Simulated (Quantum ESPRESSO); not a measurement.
Output of a Quantum ESPRESSO run (abridged):

```
     Message from routine setup:
     using ibrav=0 with symmetry is DISCOURAGED, use correct ibrav instead
     G-vector sticks info
     --------------------
     sticks:   dense  smooth     PW     G-vecs:    dense   smooth      PW
     Sum        1545    1239    361                45985    32925    5213

     bravais-lattice index     =            0
     lattice parameter (alat)  =       8.9481  a.u.
     unit-cell volume          =     964.2443 (a.u.)^3
     number of atoms/cell      =           12
     number of atomic types    =            2
     number of electrons       =       104.00
     number of Kohn-Sham states=           56
     kinetic-energy cutoff     =      40.0000  Ry
     charge density cutoff     =     200.0000  Ry
     scf convergence threshold =      1.0E-11
     mixing beta               =       0.4000
     number of iterations used =            8  plain     mixing
     Exchange-correlation= SLA  PW   PSX  PSC
                           (   1   4  10   8   0   0   0)

     crystal axes: (cart. coord. in units of alat)
               a(1) = (   1.000000   0.000000   0.000000 )
               a(2) = (   0.000000   1.214515   0.000000 )
               a(3) = (   0.000000   0.000000   1.108119 )

     reciprocal axes: (cart. coord. in units 2 pi/alat)
               b(1) = (  1.000000  0.000000  0.000000 )
               b(2) = (  0.000000  0.823374  0.000000 )
               b(3) = (  0.000000  0.000000  0.902430 )

     ./sn_pbesol_v1.4.uspp.F.UPF
     Pseudo is Ultrasoft + core correction, Zval = 14.0
     Using radial grid of  891 points,  6 beta functions with:
     Q(r) pseudized with  8 coefficients,  rinner =    1.350   1.350   1.350
                                                       1.350   1.350

     ./o_pbesol_v1.2.uspp.F.UPF
     Pseudo is Ultrasoft + core correction, Zval =  6.0
     Using radial grid of  737 points,  5 beta functions with:
   [... lines left out ...]
         9        O      tau(   9) = (  0.2303100  0.8928800  0.9214000  )
        10        O      tau(  10) = (  0.7696900  0.1071200  0.0786000  )
        11        O      tau(  11) = (  0.2696900  0.6071200  0.4214000  )
        12        O      tau(  12) = (  0.7303100  0.3928800  0.5786000  )

     number of k points=     8
                       cart. coord. in units 2pi/alat
        k(    1) = (   0.1250000   0.1372290   0.1504050), wk =   0.4444444
        k(    2) = (   0.1250000   0.1372290  -0.4512150), wk =   0.2222222
        k(    3) = (   0.1250000  -0.4116870   0.1504050), wk =   0.2222222
        k(    4) = (   0.1250000  -0.4116870  -0.4512150), wk =   0.1111111
        k(    5) = (   0.3750000   0.1372290   0.1504050), wk =   0.4444444
        k(    6) = (   0.3750000   0.1372290  -0.4512150), wk =   0.2222222
        k(    7) = (   0.3750000  -0.4116870   0.1504050), wk =   0.2222222
        k(    8) = (   0.3750000  -0.4116870  -0.4512150), wk =   0.1111111

     Dense  grid:    45985 G-vectors     FFT dimensions: (  48,  50,  48)

     Smooth grid:    32925 G-vectors     FFT dimensions: (  40,  48,  40)

     Initial potential from superposition of free atoms

     starting charge      99.9998, renormalised to     104.0000
     Self-consistent Calculation

     iteration #  1     ecut=    40.00 Ry     beta= 0.40
     Davidson diagonalization with overlap

---- Real-time Memory Report at c_bands before calling an iterative solver
           188 MiB given to the printing process from OS
            78 MiB allocation reported by mallinfo(arena+hblkhd)
------------------
     ethr =  1.00E-02,  avg # of iterations =  2.0

     total energy              =    -893.13533847 Ry
     estimated scf accuracy    <       3.20918167 Ry

     iteration #  2     ecut=    40.00 Ry     beta= 0.40
     Davidson diagonalization with overlap

---- Real-time Memory Report at c_bands before calling an iterative solver
           240 MiB given to the printing process from OS
            92 MiB allocation reported by mallinfo(arena+hblkhd)
------------------
     ethr =  3.09E-03,  avg # of iterations =  2.0

     total energy              =    -893.77574233 Ry
     estimated scf accuracy    <       0.27176223 Ry

     iteration #  3     ecut=    40.00 Ry     beta= 0.40
   [... lines left out ...]
------------------
     ethr =  2.61E-04,  avg # of iterations =  2.0

     total energy              =    -893.78573882 Ry
     estimated scf accuracy    <       0.05190269 Ry

   [... 11 blocks of this kind left out ...]

     iteration # 15     ecut=    40.00 Ry     beta= 0.40
     Davidson diagonalization with overlap

---- Real-time Memory Report at c_bands before calling an iterative solver
           253 MiB given to the printing process from OS
           106 MiB allocation reported by mallinfo(arena+hblkhd)
------------------
     ethr =  1.00E-13,  avg # of iterations =  2.6

     total energy              =    -893.79173469 Ry
     estimated scf accuracy    <          2.8E-11 Ry

     iteration # 16     ecut=    40.00 Ry     beta= 0.40
     Davidson diagonalization with overlap

---- Real-time Memory Report at c_bands before calling an iterative solver
           253 MiB given to the printing process from OS
           106 MiB allocation reported by mallinfo(arena+hblkhd)
------------------
     ethr =  1.00E-13,  avg # of iterations =  1.9
     End of self-consistent calculation

          k = 0.1250 0.1372 0.1504 (  4121 PWs)   bands (ev):

   -11.4220 -11.3150 -11.2792 -10.9627 -10.7974 -10.7235 -10.6282 -10.5901
   -10.5182 -10.4765 -10.4638 -10.4563 -10.4419 -10.4286 -10.4019 -10.3689
   -10.3578 -10.3544 -10.3443 -10.3370  -9.2407  -7.8123  -7.7497  -7.3548
    -6.8663  -6.1791  -6.0490  -5.7887   1.4969   2.2256   2.6635   4.3724
     4.4725   4.6948   5.2194   5.4955   5.7640   6.1895   6.5498   6.8335
     7.0308   7.5308   7.7087   7.7923   8.0083   8.1409   8.2884   8.4494
     8.4781   8.8778   8.9017   9.0840  11.7908  14.6402  15.2894  15.7350

     occupation numbers
     1.0000   1.0000   1.0000   1.0000   1.0000   1.0000   1.0000   1.0000
     1.0000   1.0000   1.0000   1.0000   1.0000   1.0000   1.0000   1.0000
     1.0000   1.0000   1.0000   1.0000   1.0000   1.0000   1.0000   1.0000
     1.0000   1.0000   1.0000   1.0000   1.0000   1.0000   1.0000   1.0000
     1.0000   1.0000   1.0000   1.0000   1.0000   1.0000   1.0000   1.0000
     1.0000   1.0000   1.0000   1.0000   1.0000   1.0000   1.0000   1.0000
     1.0000   1.0000   1.0000   1.0000   0.0000   0.0000   0.0000   0.0000

          k = 0.1250 0.1372-0.4512 (  4110 PWs)   bands (ev):

   -11.4228 -11.4228 -11.0905 -11.0905 -10.7138 -10.7138 -10.5813 -10.5813
   -10.5259 -10.5259 -10.4794 -10.4794 -10.4275 -10.4275 -10.3976 -10.3976
   -10.3566 -10.3566 -10.3423 -10.3423  -8.5935  -8.5935  -7.5505  -7.5505
    -6.5645  -6.5645  -5.8809  -5.8809   1.8746   1.8746   3.8189   3.8189
     4.7117   4.7117   5.2035   5.2035   5.5893   5.5893   6.4270   6.4270
     7.3859   7.3859   7.7140   7.7140   8.2752   8.2752   8.4355   8.4355
     8.7199   8.7199   9.0055   9.0055  13.6555  13.6555  15.1916  15.1916

     occupation numbers
     1.0000   1.0000   1.0000   1.0000   1.0000   1.0000   1.0000   1.0000
     1.0000   1.0000   1.0000   1.0000   1.0000   1.0000   1.0000   1.0000
     1.0000   1.0000   1.0000   1.0000   1.0000   1.0000   1.0000   1.0000
     1.0000   1.0000   1.0000   1.0000   1.0000   1.0000   1.0000   1.0000
   [... lines left out ...]
     highest occupied, lowest unoccupied level (ev):     9.0849   11.7908
!    total energy              =    -893.79173469 Ry
   [... lines left out ...]

     convergence has been achieved in  16 iterations

     Forces acting on atoms (cartesian axes, Ry/au):

     atom    1 type  1   force =    -0.00000000   -0.00016463    0.00000000
     atom    2 type  1   force =     0.00000000    0.00016463    0.00000000
     atom    3 type  1   force =     0.00000000    0.00016463    0.00000000
     atom    4 type  1   force =     0.00000000   -0.00016463    0.00000000
     atom    5 type  2   force =     0.00003389   -0.00226114   -0.00096115
     atom    6 type  2   force =    -0.00003389    0.00226114    0.00096115
     atom    7 type  2   force =    -0.00003389    0.00226114   -0.00096115
     atom    8 type  2   force =     0.00003389   -0.00226114    0.00096115
     atom    9 type  2   force =     0.00003389    0.00226114    0.00096115
     atom   10 type  2   force =    -0.00003389   -0.00226114   -0.00096115
     atom   11 type  2   force =    -0.00003389   -0.00226114    0.00096115
     atom   12 type  2   force =     0.00003389    0.00226114   -0.00096115

     Total force =     0.006958     Total SCF correction =     0.000001

          total   stress  (Ry/bohr**3)                   (kbar)     P=       10.30
   0.00006416   0.00000000   0.00000000            9.44        0.00        0.00
   0.00000000   0.00007172   0.00000000            0.00       10.55        0.00
   0.00000000   0.00000000   0.00007418            0.00        0.00       10.91

   JOB DONE.
```

### Question
Write an input that gives this output.

### Answer
Other spellings and defaults could give the same log, and not every line can be read from it. The input that was run (DFT, PBEsol, plane waves, GBRV 1.5 ultrasoft (PBESOL) pseudopotentials):

```fortran
&CONTROL
 calculation = 'scf'
 prefix = 'sno2'
 outdir = './work'
 pseudo_dir = './'
 verbosity = 'high'
 tprnfor = .true.
 tstress = .true.
/
&SYSTEM
 ibrav = 0
 celldm(1) = 8.94813666
 nat = 12
 ntyp = 2
 ecutwfc = 40
 ecutrho = 200
 occupations = 'fixed'
 nbnd = 56
/
&ELECTRONS
 conv_thr = 1.0e-11
 mixing_beta = 0.4
/
ATOMIC_SPECIES
Sn   118.7100  sn_pbesol_v1.4.uspp.F.UPF
O     15.9990  o_pbesol_v1.2.uspp.F.UPF
ATOMIC_POSITIONS {crystal}
Sn    0.50000000    0.66545000    0.75000000
Sn    0.50000000    0.33455000    0.25000000
Sn    0.00000000    0.83455000    0.25000000
Sn    0.00000000    0.16545000    0.75000000
O     0.73031000    0.60712000    0.07860000
O     0.26969000    0.39288000    0.92140000
O     0.76969000    0.89288000    0.57860000
O     0.23031000    0.10712000    0.42140000
O     0.23031000    0.89288000    0.92140000
O     0.76969000    0.10712000    0.07860000
O     0.26969000    0.60712000    0.42140000
O     0.73031000    0.39288000    0.57860000
K_POINTS {automatic}
4 3 3  1 1 1
CELL_PARAMETERS {alat}
   1.00000000     0.00000000     0.00000000
   0.00000000     1.21451485     0.00000000
   0.00000000     0.00000000     1.10811907
```

The starting cell comes from a database of computed structures (which also holds hypothetical and non-ambient phases and stackings), without a prior relaxation at this level. The shifted mesh does not hold Γ, so a gap read on it misses any band edge there.
